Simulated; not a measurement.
**Static dielectric constant of fluorite PbF2 (high-temperature phase) at several levels of theory**

No measured value is used here.

### Question
Put these levels in order of the static dielectric constant that they give for fluorite PbF2 (high-temperature phase), smallest first: LDA, PBE, PBEsol, r²SCAN.

### Answer
LDA (24.3), PBEsol (29.3), r²SCAN (31.0), PBE (35.6)

Unless a cell is named, each level is at its own relaxed cell (LDA 16.36, PBE 18.01, PBEsol 17.10, r²SCAN 17.30 Å³/atom).

Density-functional levels without +SOC have no spin–orbit coupling. Each level is taken at its own relaxed cell. Cutoffs differ between the levels. The program's density-functional and Hartree–Fock values are scalar-relativistic unless marked +SOC, with PAW data made under PBE.
